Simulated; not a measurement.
Surface energy of the (10-1) surface of monoclinic HfO2 in its 1x1 cell (cut with top plane O, bottom plane O), outermost plane spacing 0.61 Å in the ideal cut, worked from total energies, which count from the potentials' own zero.

The numbers are results of PBEsol, at the PBE geometry (plane waves to 420 eV, PAW), not measurements.

Set-up: 36 atoms, Hf12O24, 11.8 Å thick at the start; mesh 5x4x1; 0.025 eV smearing; dipole correction on; single point; on the structure that PBE left under its start's symmetry; no spin, no spin-orbit, no U.

| quantity | value |
|---|---|
| slab, Hf12O24 | -200696.4936 eV |
| bulk cell, Hf4O8, on the slab's in-plane mesh | -66901.0464 eV |
| area of one face | 35.356 Å² |

What surface energy follows, as the mean over the slab's two faces?

the slab holds N = 3 bulk cells, so E(slab) − N·E(bulk) = 6.646 eV. Divided by 2A = 70.71 Å² this is 94.0 meV/Å², and with 1 eV/Å² = 16.02 J/m², γ = 1.51 J/m².
